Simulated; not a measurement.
```
KTaO3
1.0
    4.00526     0.00000     0.00000
    0.00000     4.00526     0.00000
    0.00000     0.00000     4.00526
K Ta O
1 1 3
Direct
  0.00000   0.00000   0.00000
  0.50000   0.50000   0.50000
  0.00000   0.50000   0.50000
  0.50000   0.50000   0.00000
  0.50000   0.00000   0.50000
```

Spin-orbit coupling is not included. The cell is strained by 0.5 % in length from its relaxed static size. Melting and transitions to other phases are not modelled.

**Question.** Is this phase dynamically stable in the harmonic approximation, and at 100, 300, 800 K by the stochastic self-consistent harmonic approximation in a 2×2×2 supercell, DFT at the PBEsol level? Give the softest mode in each case.

**Answer.** Harmonic: softest mode 68i cm⁻¹ at q = (0.00, 0.00, 0.00), so unstable at the wave vectors of the supercell. 100 K: locally stable, softest second derivative of the free energy 67 cm⁻¹ (error under 1) at q = (0.00, 0.00, 0.50), at -1.6 GPa in this cell. 300 K: locally stable, softest second derivative of the free energy 73 cm⁻¹ (error under 1) at q = (0.00, 0.00, 0.50), at -1.1 GPa in this cell. 800 K: locally stable, softest second derivative of the free energy 80 cm⁻¹ (error under 1) at q = (0.00, 0.00, 0.50), at 0.5 GPa in this cell. A stable verdict is local, and a supercell this small can stiffen soft modes, so the symmetric phase can look stable where the real crystal is distorted. The verdict is statistical, holds for these wave vectors and this fixed cell alone, and errs towards stability where frames are few. Wave vectors are fractions of the primitive cell's reciprocal vectors.
